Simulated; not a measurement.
We consider InSe (P-6m2, No. 187; cell taken from a computed entry), described by PBE-D4 (plane waves, PAW).

Settings: plane-wave cutoff 500 eV, scalar-relativistic PAW data made under PBE.

Computed at the level's own relaxed cell.

### Question
Estimate the equilibrium volume per atom, lattice parameter a and c axis length that the calculation returns.

### Answer

equilibrium volume per atom: 29.18 Å³/atom
lattice parameter a: 4.034 Å
c axis length: 16.562 Å

Note: the relaxation could not lower the start's symmetry, so the cell can be a saddle point above a distorted one.

Spin–orbit coupling is not included.

Static lattice: no zero-point or thermal effects.

The result took very roughly 11 core-minutes.

The program is a code for electronic structure.
